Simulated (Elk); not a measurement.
Worked example: self-consistent single point of LaZn (P4mm, 2 atoms in the cell) in Elk.

Method: PBEsol, all-electron FP-LAPW, Elk's shipped species files, APW+lo basis with extra local orbitals in Elk.

```yaml
crystal:
  lattice:
    - [3.76749, 0.00000, 0.00000]
    - [0.00000, 3.76749, 0.00000]
    - [0.00000, 0.00000, 3.76749]
  atoms:
    - { symbol: La, position: [0.00000, 0.00000, 0.01327] }
    - { symbol: Zn, position: [0.50000, 0.50000, 0.50000] }
```

Reference input (self-consistent single point, DFT, PBEsol, all-electron FP-LAPW, Elk's shipped species files, APW+lo basis with extra local orbitals): xctype = 22; rgkmax = 8; stype = 3; swidth = 0.00367493 Ha; ngridk = 4 4 4; gmaxvr = 16 1/bohr; nxlo = 2; lorbcnd = true; lmaxi = 2. This run's input differs from it in these lines:

```diff
@@ -27,2 +27,8 @@
 
+epspot
+  3.7e-16
+
+epsengy
+  3.7e-14
+
 scale
```

The program printed (abridged):

```
│ Self-consistent loop started │
│ Loop number : 1 │
 total energy                :     -10293.1894484
│ Loop number : 2 │
 total energy                :     -10293.3485998
RMS change in Kohn-Sham potential (target) :   0.1648100986     (  0.3700000000E-15)
Absolute change in total energy (target)   :   0.1591514273     (  0.3700000000E-13)
│ Loop number : 3 │
 total energy                :     -10293.3410109
RMS change in Kohn-Sham potential (target) :   0.1590148968     (  0.3700000000E-15)
Absolute change in total energy (target)   :   0.3219902669E-01 (  0.3700000000E-13)
│ Loop number : 4 │
   [... lines left out ...]
Absolute change in total energy (target)   :   0.3568129614E-07 (  0.3700000000E-13)
│ Loop number : 198 │
 total energy                :     -10289.2097830
RMS change in Kohn-Sham potential (target) :   0.2818888865E-08 (  0.3700000000E-15)
Absolute change in total energy (target)   :   0.4804132914E-07 (  0.3700000000E-13)
│ Loop number : 199 │
 total energy                :     -10289.2097830
RMS change in Kohn-Sham potential (target) :   0.3097781062E-08 (  0.3700000000E-15)
Absolute change in total energy (target)   :   0.7259222912E-07 (  0.3700000000E-13)
│ Loop number : 200 │
Reached self-consistent loops maximum

Energies :
 Fermi                       :     0.277821225115
 total energy                :     -10289.2097830

Density of states at Fermi energy :    25.34394064
 (states/Hartree/unit cell)

Estimated indirect band gap :   0.1036845853E-01
 from k-point     19 to k-point     13
Estimated direct band gap   :   0.3682178122E-01
 at k-point     22

Charges :
 core                        :    58.00000000
 valence                     :    29.00000000
 interstitial                :    3.530244095
 muffin-tins (core leakage)
  species :    1 (La)
   atom    1                 :    54.59450629     (  0.2223378696E-03)
  species :    2 (Zn)
   atom    1                 :    28.87524962     (  0.8262739936E-04)
 total in muffin-tins        :    83.46975590
 total calculated charge     :    86.99289671
 total charge                :    87.00000000
 error                       :   0.7103285655E-02

│ Self-consistent loop stopped │
```

The run ended unconverged after 200 iterations, because the thresholds asked for lie below the numerical noise of the loop. With the reference input it converges in 16 iterations to the same energy within 0.01 eV. LaZn is a metal: the band gaps printed are only spacings between levels on the coarse 4×4×4 k-mesh.

The starting cell comes from a database of computed structures (which also holds hypothetical and non-ambient phases and stackings), without a prior relaxation at this level. Its lattice was rescaled by up to half a per cent. One atom was moved a little off its site on purpose. Values depend on the basis (sphere radii, cutoffs, local orbitals), which need not be converged.

Cost on one core of a shared machine: roughly 3 min.
